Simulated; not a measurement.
**YN, response to strain**

Start from YN in the rock salt structure (space group Fm-3m, No. 225; a = 4.906 Å). Axes: x, y, z lie along the cube axes.

Strains are applied to the cell and any free atomic positions relax; under biaxial strain the out-of-plane vector relaxes too.

Levels (PAW): PBE (420 eV, no SOC); PBEsol (420 eV, scalar-relativistic without spin-orbit coupling).

The base cell above is that of PBE; each level relaxes its own structures.

Notes on the quantities. energy relative to the base: free energy F.

```json
[
 {"case": "biaxial strain −3.46 %, plane normal [110], relaxed out of plane", "energy relative to the base, PBE": "+43 meV/atom", "energy relative to the base, PBEsol": "___"},
 {"case": "isotropic strain +4.92 %", "energy relative to the base, PBE": "+137 meV/atom", "energy relative to the base, PBEsol": "+143 meV/atom"},
 {"case": "uniaxial strain ε_xx = −2.13 %", "energy relative to the base, PBE": "+7.2 meV/atom", "energy relative to the base, PBEsol": "+7.7 meV/atom"},
 {"case": "uniaxial strain ε_yy = −5.35 %", "energy relative to the base, PBE": "+52 meV/atom", "energy relative to the base, PBEsol": "___"}
]
```

Some entries are withheld; estimate them.


- biaxial strain −3.46 %, plane normal [110], relaxed out of plane, energy relative to the base, PBEsol: +44 meV/atom
- uniaxial strain ε_yy = −5.35 %, energy relative to the base, PBEsol: +55 meV/atom

PBE lies below PBEsol in every row, by 0.5 meV/atom to 5.9 meV/atom. They put the cases in the same order.

All cases were solved on a Γ-centred 12 × 12 × 12 k-mesh. Whether these cells are dynamically stable was not tested. The base started in P3_121 and relaxed to Fm-3m at this level. All final runs are without spin polarisation.
